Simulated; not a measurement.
The parent structure is YN in the rock salt structure (space group Fm-3m, No. 225).

```
YN
1.0
    0.00000     2.42806     2.42806
    2.42806     0.00000     2.42806
    2.42806     2.42806     0.00000
Y N
1 1
Cartesian
  2.42806   2.42806   2.42806
  0.00000   0.00000   0.00000
```

Cartesian axes are those of the cell as printed.

Level of theory: PBEsol, no spin-orbit coupling.

For the base:

| Item | Value |
|---|---|
| Pressure | 0.0 GPa |
| Valley order | X along ⟨100⟩ 0.08 eV |
| Shortest interatomic distance | 2.428 Å |

The change: uniaxial strain ε_yy = −0.79 %, all other strain components held at zero; the atoms relax in the strained cell.

**Question.** What does the calculation give for the pressure after the change?

**Answer.** The pressure (mean of the normal stresses, compression positive) goes from zero to 1.4 GPa.

**Question.** How does this affect the valley order?

**Answer.** The valley order (the lowest conduction-band minima on the path, energy above the VBM, named in the base's zone) goes from X along ⟨100⟩ 0.08 eV to X along [010] 0.02 eV; X along [001] 0.04 eV.

**Question.** Estimate the effect on the shortest interatomic distance.

**Answer.** The shortest interatomic distance drops by 0.019 Å, from 2.428 Å to 2.409 Å.

The levels and masses belong to the bands next to the band gap. No phonon test of stability was made. The base started in Pnma and relaxed to Fm-3m at this level. The final runs are not spin-polarised. Gaps under 0.05 eV, about the width of the smearing, are given as zero.
